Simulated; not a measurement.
Consider a (0001) superlattice of 6 layers of CdS and 6 of CdSe (both in the wurtzite type), in-plane lattice that of CdS; the cell holds Cd12S6Se6. Offsets are the edge of CdSe less that of CdS.

Values marked by level come from PBE (plane waves to 420 eV, PAW); r2SCAN (plane waves to 500 eV, PAW); HSE06 (plane waves to 420 eV, PAW); HSE06 with spin-orbit coupling (plane waves to 420 eV, PAW). Geometries and values that name no level are of the first. Values not marked SOC have no spin–orbit coupling; PBE gaps are too small against experiment. Its k-point mesh 9×9×1, Fermi–Dirac width 0.01 eV. HSE06 ran on meshes of its own (6×6×1, 6×6×3); its edges and gaps are taken over the mesh and over extra points off it, mostly where PBE has its edges.

Task: Predict its period, gap and band alignment.

Result: 
- period = 42.74 Å
- in-plane lattice vector = 4.196 Å
- strain of bulk CdSe held on this lattice, in plane and along the normal = -4.26 %, then +3.60 %
- PBE gap of the superlattice over the mesh and listed points off it = 0.47 eV
- slope of the mean potential energy in CdS = +1.3 MV/cm × e
- slope of the mean potential energy in CdSe = -1.2 MV/cm × e
- HSE06 gap of the superlattice over the mesh and listed points off it = 1.35 eV
- r2SCAN gap of the superlattice over the mesh and listed points off it = 0.90 eV
- HSE06+SOC gap of the superlattice over the mesh and listed points off it = 1.21 eV
- valence offset, CdSe less CdS (PBE) = +0.64 eV
- conduction offset, CdSe less CdS (PBE) = -0.05 eV
- valence offset, CdSe less CdS (HSE06 edges on the PBE line-up) = +0.71 eV
- conduction offset, CdSe less CdS (HSE06 edges on the PBE line-up) = -0.07 eV
